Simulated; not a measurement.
ZnSe, element substitutions

Start from ZnSe in the zinc blende structure (space group F-43m, No. 216; a = 5.634 Å).

Each row replaces one element on all its sites; cell and atoms are relaxed.

Levels (PAW): PBEsol (420 eV, no spin-orbit coupling); r2SCAN (500 eV, no spin-orbit coupling).

Band gaps by level, all at the geometries relaxed with PBEsol:

```tsv
case	PBEsol	r2SCAN
base	1.24 eV	1.94 eV
Se → Ge	zero	zero
Se → W	zero	zero
Zn → Cd	0.48 eV	(withheld)
```

Task: Complete the table.

Result: 
- Zn → Cd, r2SCAN: 1.10 eV

Single points use the geometry relaxed with PBEsol. No phonon test of stability was made. As relaxed here, ZnGe and ZnW are hypothetical phases, not in the database extracts checked. All final runs are without spin polarisation.
